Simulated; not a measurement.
Band offsets of ZnS less BeSe at a (001) junction, both in the zinc blende type on the lattice of BeSe, plain interfaces, from a 7/13 superlattice relaxed at PBE. Every level ran on that geometry; hybrids on coarser meshes.

Values marked by level come from PBE (plane waves to 420 eV, PAW); HSE06 (plane waves to 420 eV, PAW); HSE06 with spin-orbit coupling (plane waves to 420 eV, PAW). Geometries and values that name no level are of the first. Values not marked SOC have no spin–orbit coupling; PBE gaps are too small against experiment. Its k-point mesh 7×7×1, Fermi–Dirac width 0.01 eV. HSE06 ran on meshes of its own (6×6×4, 5×5×1, 5×5×3); its edges and gaps are taken over the mesh and over extra points off it, mostly where PBE has its edges.

```tsv
level	valence offset (eV)	conduction offset (eV)	alignment
PBE	-0.13	-0.78	type II
HSE06 edges, PBE line-up	…	…	…
HSE06	…	…	–
HSE06+SOC	…	…	…
```

**Question.** Fill in the missing entries.

**Answer.** 
- HSE06 edges, PBE line-up, valence offset (eV): -0.29
- HSE06 edges, PBE line-up, conduction offset (eV): -0.55
- HSE06 edges, PBE line-up, alignment: type II
- HSE06, valence offset (eV): -0.34
- HSE06, conduction offset (eV): -0.60
- HSE06+SOC, valence offset (eV): -0.47
- HSE06+SOC, conduction offset (eV): -0.60
- HSE06+SOC, alignment: type II

Against the last row, PBE's valence offset differs by +0.34 eV and its conduction offset by -0.18 eV (PBE less that row).
